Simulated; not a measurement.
Base system: a 16-atom supercell of InCuS2 in the chalcopyrite structure (space group I-42d, No. 122; a = 5.523 Å, c = 11.131 Å) at its relaxed geometry.

Calculations: DFT with r2SCAN, PAW potentials and a 500 eV plane-wave cutoff, spin-orbit coupling left out, earlier PAW set.

Before the change:

The mean distance from the defect site to its nearest host atoms comes out as 2.49 Å.

It is then changed as follows: a neutral Fe on a In site (arrangement B), atoms relaxed at fixed cell, starting from a slightly rattled geometry.

Tabulated Pauling electronegativity and covalent radius: In 1.78, 1.42 Å; Fe 1.83, 1.32 Å.

Task: How does this affect the largest displacement of a host atom from its site in the perfect cell and mean distance from the defect site to its nearest host atoms?

Result: The largest displacement of a host atom from its site in the perfect cell amounts to 0.16 Å; the mean distance from the defect site to its nearest host atoms drops by 0.15 Å, from 2.49 Å to 2.34 Å.

Other magnetic orders, which the real material may have, were not ruled out. The cell is small, so the values are those of an ordered compound at a high defect concentration; dilute-limit values will differ. Spin-polarised in the final run: Fe on a In site; the other runs are not. The defect cell is spin-polarised and ends with 5.0 μB.
